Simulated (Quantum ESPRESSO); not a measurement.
Input and output of a self-consistent single point for CdS (P6_3mc, 12 atoms in the cell) (Quantum ESPRESSO).

Level of theory: PBE, GBRV 1.5 ultrasoft (PBE) pseudopotentials (plane waves; Quantum ESPRESSO 7.5).

```yaml
crystal:
  lattice:
    - [4.10860, 0.00000, 0.00000]
    - [-2.05430, 3.55815, 0.00000]
    - [0.00000, 0.00000, 20.16072]
  atoms:
    - { symbol: Cd, position: [0.00000, 0.00000, 0.00000] }
    - { symbol: Cd, position: [0.00000, 0.00000, 0.50000] }
    - { symbol: Cd, position: [0.66667, 0.33333, 0.83325] }
    - { symbol: Cd, position: [0.33333, 0.66667, 0.33325] }
    - { symbol: Cd, position: [0.66667, 0.33333, 0.16650] }
    - { symbol: Cd, position: [0.33333, 0.66667, 0.66650] }
    - { symbol: S, position: [0.00000, 0.00000, 0.87460] }
    - { symbol: S, position: [0.00000, 0.00000, 0.37460] }
    - { symbol: S, position: [0.66667, 0.33333, 0.70785] }
    - { symbol: S, position: [0.33333, 0.66667, 0.20785] }
    - { symbol: S, position: [0.66667, 0.33333, 0.04150] }
    - { symbol: S, position: [0.33333, 0.66667, 0.54150] }
```

Reference input (self-consistent single point, DFT, PBE, plane waves, GBRV 1.5 ultrasoft (PBE) pseudopotentials): ecutwfc = 40 Ry; ecutrho = 200 Ry; occupations = smearing; smearing = gaussian; degauss = 0.0147 Ry; potentials = {Cd: cd_pbe_v1.uspp.F.UPF, S: s_pbe_v1.4.uspp.F.UPF}; K_POINTS = automatic 4 4 1 0 0 0; conv_thr = 1e-10 Ry; mixing_beta = 0.7. This run's input differs from it in these lines:

```diff
@@ -12,4 +12,4 @@
    ntyp = 2
-   ecutwfc = 40
-   ecutrho = 200
+   ecutwfc = 24
+   ecutrho = 120
    occupations = 'smearing'
```

The program printed (abridged):

```
     Self-consistent Calculation

     iteration #  1     ecut=    24.00 Ry     beta= 0.70

     Threshold (ethr) on eigenvalues was too large:
     Diagonalizing with lowered threshold

     negative rho (up, down):  8.655E-02 0.000E+00

     total energy              =    -833.06630014 Ry
     estimated scf accuracy    <       0.68512392 Ry

     iteration #  2     ecut=    24.00 Ry     beta= 0.70

     negative rho (up, down):  8.922E-02 0.000E+00

     total energy              =    -833.30494431 Ry
     estimated scf accuracy    <       0.36788716 Ry

     iteration #  3     ecut=    24.00 Ry     beta= 0.70

     negative rho (up, down):  8.997E-02 0.000E+00

     total energy              =    -833.37256743 Ry
     estimated scf accuracy    <       0.00381023 Ry

   [... 8 blocks of this kind left out ...]

     iteration # 12     ecut=    24.00 Ry     beta= 0.70

     negative rho (up, down):  9.009E-02 0.000E+00

     total energy              =    -833.37473206 Ry
     estimated scf accuracy    <          1.3E-10 Ry

     iteration # 13     ecut=    24.00 Ry     beta= 0.70

     negative rho (up, down):  9.009E-02 0.000E+00
     End of self-consistent calculation

     the Fermi energy is     6.3694 ev

!    total energy              =    -833.37473206 Ry
     estimated scf accuracy    <          3.3E-11 Ry
     smearing contrib. (-TS)   =      -0.00000036 Ry
     internal energy E=F+TS    =    -833.37473170 Ry

     convergence has been achieved in  13 iterations

     negative rho (up, down):  9.009E-02 0.000E+00

     Forces acting on atoms (cartesian axes, Ry/au):

     atom    1 type  1   force =    -0.00000000   -0.00000000   -0.00248399
     atom    2 type  1   force =    -0.00000000    0.00000000   -0.00248399
     atom    3 type  1   force =     0.00000000    0.00000000   -0.00237904
     atom    4 type  1   force =     0.00000000    0.00000000   -0.00237904
     atom    5 type  1   force =    -0.00000000   -0.00000000   -0.00094327
   [... lines left out ...]
     Total force =     0.007337     Total SCF correction =     0.000006
   [... lines left out ...]

     negative rho (up, down):  9.009E-02 0.000E+00
          total   stress  (Ry/bohr**3)                   (kbar)     P=      -31.26
  -0.00019984   0.00000000   0.00000000          -29.40        0.00        0.00
   0.00000000  -0.00019984   0.00000000            0.00      -29.40        0.00
   0.00000000   0.00000000  -0.00023783            0.00        0.00      -34.99

   JOB DONE.
```

The run converged in 13 iterations. Against the reference run the free energy goes up by 115 meV/atom, the pressure goes from 3.74 to -3.13 GPa, the largest force hardly changes (0.073 to 0.075 eV/Å) and the gap on the mesh moves little (1.150 to 1.160 eV).

The starting cell was generated: these elements placed on a structure prototype, without a prior relaxation; it need not be a known phase or ordering of this composition. Its lattice was rescaled by a random factor within 2.5 % of one. At the lowered cutoff the pressure carries the error of an incomplete plane-wave basis.
